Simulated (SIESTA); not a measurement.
**Short convergence ladders for Li₃YBi₂ (P3m1, 6 atoms in the cell)**

```
Li3YBi2
1.0
    4.61481     0.00000     0.00000
   -2.30741     3.99654     0.00000
    0.00000     0.00000     7.28770
Li Y Bi
3 1 2
Cartesian
  2.30741   1.33218   2.60755
  0.00000   2.66436   4.73015
  0.00000   0.00000   3.64385
  0.00000   0.00000   0.00000
  2.30741   1.33218   5.48465
  0.00000   2.66436   1.80305
```

Base method: SIESTA with GGA PBEsol, numerical atomic orbitals DZP, PseudoDojo PBEsol standard norm-conserving potentials (rewritten from UPF to PSML).

Base settings: XC.functional = GGA; XC.authors = PBEsol; potentials = PseudoDojo PBEsol standard; PAO.BasisSize = DZP; PAO.EnergyShift = 0.01 Ry; MeshCutoff = 400 Ry; kgrid.MonkhorstPack = 3 3 2; OccupationFunction = MP; OccupationMPOrder = 0; ElectronicTemperature = 1160.45 K.

**The setting basis size**

Level: DFT, GGA PBEsol, numerical atomic orbitals from SZ to TZDP, PseudoDojo PBEsol standard norm-conserving potentials (rewritten from UPF to PSML).

Moved along: PAO.BasisSize.

The second cell is the first with its lattice scaled by 0.98.

The mesh stays at the base's, so the ladder's end is converged at best in this setting alone.

The sets are ordered by size and need not be nested.

Only quantities that move along the ladder and can be compared are tabulated.

```tsv
basis (functions)	energy of the compressed cell less the first (meV/atom)	pressure (GPa)	largest difference of a force vector from the last step's (eV/Å)
SZ (34)	12.13	-0.17	0.606
DZ (51)	-0.70	-1.65	0.341
SZP (56)	11.32	0.04	0.073
DZP (73)	6.57	-0.54	0.052
TZP (90)	2.16	-1.06	0.029
TZDP (112)	1.07	-1.20	0.000
```

Coarsest basis (functions) that holds the pressure within 0.5 GPa of the last step, with all finer ones: TZP (90); the step before is off by 0.66 GPa.

Coarsest basis (functions) that holds the energy of the compressed cell less the first within 2 meV/atom: not settled: the last two steps still differ by 1.1 meV/atom, over half the tolerance, so the ladder does not show it.

Coarsest basis (functions) that holds the forces within 0.02 eV/Å: not settled: the last two steps still differ by 0.029 eV/Å, over half the tolerance, so the ladder does not show it.

**The relaxed cell against the cutoff**

On Li₃YBi₂ (P-3m1, 6 atoms in the cell): atoms on their sites.

In this ladder: MD.TypeOfRun = CG; MD.Steps = 40; MD.MaxForceTol = 0.02 eV/Ang; MD.VariableCell = true; MD.MaxStressTol = 0.05 GPa.

The k-point mesh stays at the base's, so the ladder's end is converged at best in this setting alone.

| MeshCutoff | relaxed volume (Å³/atom) | relaxation steps |
|---|---|---|
| 200 Ry (201 Ry used) | 22.129 | 10 |
| 240 Ry (271 Ry used) | 22.105 | 10 |
| 280 Ry (290 Ry used) | 22.076 | 10 |
| 340 Ry (358 Ry used) | 22.074 | 10 |
| 400 Ry (424 Ry used) | 22.073 | 10 |
| 480 Ry (494 Ry used) | 22.070 | 10 |
| 600 Ry (610 Ry used) | 22.068 | 10 |
| 800 Ry (805 Ry used) | 22.067 | 10 |

Coarsest MeshCutoff that holds the relaxed volume within 0.022 Å³/atom of the last step, with all finer ones: 280 Ry (290 Ry used); the step before is off by 0.038 Å³/atom.

At the lowest cutoff the cell relaxes to a volume 0.3 % larger than at the highest.

On the base run: the starting cell comes from a database of computed structures (which also holds hypothetical and non-ambient phases and stackings), without a prior relaxation at this level. Its lattice was rescaled by up to half a per cent. One atom was moved a little off its site on purpose. Values carry the incompleteness of an atom-centred basis. Without a gap this k-point mesh is coarse (it stands for a supercell whose shortest vector is 14 Å).
